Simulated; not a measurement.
## What biaxial strain +3.00 %, plane normal [001], relaxed out of plane does to BeSe

Base system: BeSe in the zinc blende structure (space group F-43m, No. 216; a = 5.129 Å). Axes: x, y, z lie along the cube axes.

One thing is altered: biaxial strain +3.00 %, plane normal [001], relaxed out of plane (Cartesian); in-plane vectors clamped, the third vector and the atoms free.

The values are results of PBEsol, no SOC, not measurements. k-mesh 11×11×11 (Γ-centred); smearing 0.05 eV (Fermi–Dirac).

| quantity | base | changed | shift |
|---|---|---|---|
| volume per atom | 16.86 Å³ | 17.44 Å³ | +0.574 Å³ |
| space group | F-43m (No. 216) | I-4m2 (No. 119) | – |
| shortest interatomic distance | 222.1 pm | 224.7 pm | +2.6 pm |
| energy relative to the base (free energy F) | 0 meV/atom | +12 meV/atom | +12 meV/atom |
| pressure (mean of the normal stresses, compression positive) | 0.00 GPa | -2.53 GPa | -2.524 GPa |
| band gap | 2.47 eV | 2.14 eV | -0.33 eV |
| gap character | – | indirect, Γ → M | – |
| smallest direct gap | 4.28 eV | 3.85 eV | -0.43 eV |
| electron mass | 0.84 mₑ along k, 0.26 mₑ across (at X) | 0.79 mₑ along k, 0.29 mₑ across (at X) | – |
| valence-band top at Γ (three highest levels, from the VBM) | 0.00, 0.00, 0.00 eV | 0.00, -0.26, -0.26 eV | – |
| out-of-plane strain | – | -2.53 % | – |
| ratio −ε⊥/ε∥ | – | 0.84 | – |
| mean in-plane stress (compression positive) | – | -3.8 GPa | – |

Final structure (turned so that z lies along the plane normal):

```
CELL_PARAMETERS angstrom
      3.73549     0.00000     0.00000
      0.00000     3.73549     0.00000
      1.86774    -1.86774     2.49949
ATOMIC_POSITIONS crystal
  Be 0.00000 0.00000 0.00000
  Se 0.75000 0.75000 0.50000
```

Effective masses come from finite differences of ±0.01 Å⁻¹. Along k means along the line from Γ to the band edge. No phonon test of stability was made. Labels are those of the standard path for the cell's own space group.
